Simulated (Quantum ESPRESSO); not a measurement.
A relaxation of the atoms of the (101) slab of AlB2 (cut from a parent of space group no. 191; 12 atoms in the cell) with Quantum ESPRESSO.

Method: revPBE, GBRV 1.5 ultrasoft (PBE) pseudopotentials (plane waves; Quantum ESPRESSO 7.5).

Input:

```fortran
&CONTROL
   calculation = 'relax'
   prefix = 'scf'
   outdir = './tmp'
   pseudo_dir = './'
   forc_conv_thr = 3.9e-03
/
&SYSTEM
   ibrav = 0
   celldm(1) = 5.5596536271
   nat = 12
   ntyp = 2
   ecutwfc = 40
   ecutrho = 200
   occupations = 'smearing'
   smearing = 'cold'
   degauss = 0.0073499
   input_dft = 'revpbe'
/
&ELECTRONS
   conv_thr = 1.0d-10
   mixing_beta = 0.2
   mixing_mode = 'local-TF'
/
&IONS
/
ATOMIC_SPECIES
Al    26.9815  al_pbe_v1.uspp.F.UPF
B     10.8100  b_pbe_v1.4.uspp.F.UPF
ATOMIC_POSITIONS {crystal}
Al    0.8218630000    0.7609930000    0.3754000000
Al    0.5141000000    0.3738900000    0.4912600000
Al    0.2191880000    0.9763340000    0.6012430000
Al    0.8925930000    0.6019670000    0.7188450000
B     0.3918180000    0.5958980000    0.2848530000
B     0.5504210000    0.3422480000    0.3566460000
B     0.1153470000    0.1680400000    0.3956380000
B     0.2266810000    0.9590870000    0.4686430000
B     0.7683780000    0.8021410000    0.5057580000
B     0.9290210000    0.5450570000    0.5890850000
B     0.4955120000    0.4350360000    0.6259280000
B     0.6273820000    0.1404670000    0.7008020000
K_POINTS {automatic}
8 8 1  0 0 0
CELL_PARAMETERS {alat}
   1.0000000000     0.0000000000     0.0000000000
   0.5000000000     1.3926575487     0.0000000000
   0.0000000000     0.0000000000     6.0424358320
```

Output, abridged:

```
     Self-consistent Calculation

     iteration #  1     ecut=    40.00 Ry     beta= 0.20

     negative rho (up, down):  1.686E-08 0.000E+00

     total energy              =     -78.05942195 Ry
     estimated scf accuracy    <       2.59589200 Ry

     iteration #  2     ecut=    40.00 Ry     beta= 0.20

     total energy              =     -77.32934123 Ry
     estimated scf accuracy    <       2.01392313 Ry

     iteration #  3     ecut=    40.00 Ry     beta= 0.20

     total energy              =     -77.64897341 Ry
     estimated scf accuracy    <       0.22929171 Ry

   [... 21 blocks of this kind left out ...]

     iteration # 25     ecut=    40.00 Ry     beta= 0.20

     negative rho (up, down):  2.252E-05 0.000E+00

     total energy              =     -77.65055745 Ry
     estimated scf accuracy    <          1.5E-10 Ry

     iteration # 26     ecut=    40.00 Ry     beta= 0.20

     negative rho (up, down):  2.262E-05 0.000E+00
     End of self-consistent calculation

     the Fermi energy is     2.9438 ev

!    total energy              =     -77.65055745 Ry
     estimated scf accuracy    <          8.5E-11 Ry
     smearing contrib. (-TS)   =       0.00005357 Ry
     internal energy E=F+TS    =     -77.65061102 Ry

     convergence has been achieved in  26 iterations

     negative rho (up, down):  2.262E-05 0.000E+00

     Forces acting on atoms (cartesian axes, Ry/au):

     atom    1 type  1   force =     0.00263317   -0.00356884   -0.05186651
     atom    2 type  1   force =    -0.00489115   -0.00129518   -0.02317036
     atom    3 type  1   force =    -0.00724610    0.03395371    0.02759388
     atom    4 type  1   force =     0.00421177   -0.01285638    0.01376994
     atom    5 type  2   force =     0.00336455   -0.01343982    0.03486417
   [... lines left out ...]
     Total force =     0.270684     Total SCF correction =     0.000012
     the Fermi energy is     3.0263 ev
!    total energy              =     -77.76203587 Ry
     Total force =     0.005395     Total SCF correction =     0.000001
     bfgs converged in  26 scf cycles and  25 bfgs steps
     Final energy             =     -77.7620358711 Ry
   [... lines left out ...]
B                0.2268460811        0.9446948026        0.4821039994
B                0.7902412764        0.8177492294        0.5209583689
B                0.9254523297        0.5491268684        0.5963342271
B                0.4960131394        0.4086001363        0.6345423411
B                0.6275039703        0.1457523023        0.7139997965
End final coordinates

   JOB DONE.
```

The run converged.  The full log also holds: “c_bands:  1 eigenvalues not converged”.

Summary of the result:
Free energy E − TS: -1058.0064 eV
Fermi level (on the code's own zero): 3.03 eV
Largest force (vector length): 0.065 eV/Å
Relaxation steps: 25

The starting cell comes from a database of computed structures (which also holds hypothetical and non-ambient phases and stackings), without a prior relaxation at this level. The slab is cut from that crystal, and its faces start unrelaxed. Its lattice was rescaled in the plane by a random factor within 2.5 % of one. For this run, on top of that: atoms moved at random. Spin polarisation is off, though cut faces can carry moments; the slab shows no gap. The two faces of this cut differ, and no dipole correction was used.

Cost on one core of a shared machine: roughly 30 min.
